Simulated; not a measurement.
Levels about the gap of amorphous Hf18O35F2 (55 atoms in a cell of 713 Å³, 8.88 g/cm³; zone centre alone, so wide bands show as single levels with stretches between that a denser mesh fills), at the geometry that PBE relaxed, where it gives -2.0 GPa on a denser mesh. The participation number counts the atoms over which a state spreads; weights are charges in smoothed Voronoi cells. The levels come from a single point, so bond lengths are those of that geometry. Method of the levels: PBE, scalar-relativistic without spin-orbit coupling. Sampling: the zone centre alone; Fermi-Dirac width 0.02 eV; no spin polarisation. At PBE the levels at the filled edge of the gap are localised (band-tail or defect states).

It comes from a melt-quench run on a machine-learned potential (CHGNet), relaxed afterwards by DFT. O and F atoms were pushed apart under 1.9 Å during the dynamics, to hinder bonds among them. The hot cell started wider than the set density and was brought back towards it in steps. It is the lowest in DFT energy of 2 quenches. It is a model cell: composition and starting density were chosen by hand, and all elements were melted together. No dispersion term was used. Its density started from a set value of 8.88 and ended at 8.88 g/cm³. Cooling (nominally 380 K/ps over its main leg) ran many orders faster than in experiment, which tends to leave more defects and strain. One small periodic cell is one sample of the glass; other quenches scatter about these values. The volume was held where the preparation left it and the shape relaxed, at a PBE pressure of -2.0 GPa (tension). Stress components on the final sampling reach 2.2 GPa.

| E - E(highest filled), eV | filling | participation number | largest on | weight O | weight Hf | weight F |
|---|---|---|---|---|---|---|
| -0.40 | filled | 20.2 | O, 3 neighbours | 0.93 | 0.06 | 0.01 |
| -0.34 | filled | 15.4 | O, 3 neighbours | 0.94 | 0.05 | 0.00 |
| -0.29 | filled | 12.9 | O, 3 neighbours | 0.94 | 0.06 | 0.00 |
| -0.24 | filled | 15.9 | O, 3 neighbours | 0.94 | 0.05 | 0.01 |
| -0.22 | filled | 7.5 | O, 3 neighbours | 0.95 | 0.05 | 0.00 |
| -0.06 | filled | 8.0 | O, 3 neighbours | 0.95 | 0.04 | 0.00 |
| 0.00 | filled | 4.9 | O, 3 neighbours | 0.94 | 0.06 | 0.00 |
| 3.92 | empty | 18.7 | Hf, 6 neighbours | 0.40 | 0.59 | 0.01 |
| 3.99 | empty | 32.0 | Hf, 6 neighbours | 0.46 | 0.52 | 0.03 |
| 4.14 | empty | 9.6 | Hf, 6 neighbours | 0.37 | 0.62 | 0.01 |
| 4.22 | empty | 23.0 | Hf, 5 neighbours | 0.38 | 0.60 | 0.02 |
| 4.35 | empty | 28.7 | Hf, 6 neighbours | 0.40 | 0.60 | 0.01 |
| 4.45 | empty | 23.7 | Hf, 7 neighbours | 0.37 | 0.60 | 0.03 |
| 4.51 | empty | 25.9 | Hf, 6 neighbours | 0.37 | 0.62 | 0.01 |

Most localised among these is the filled level at +0.00 eV, on a O atom, which has 3 neighbours (Hf 2.09 Å, Hf 2.23 Å, Hf 2.24 Å).
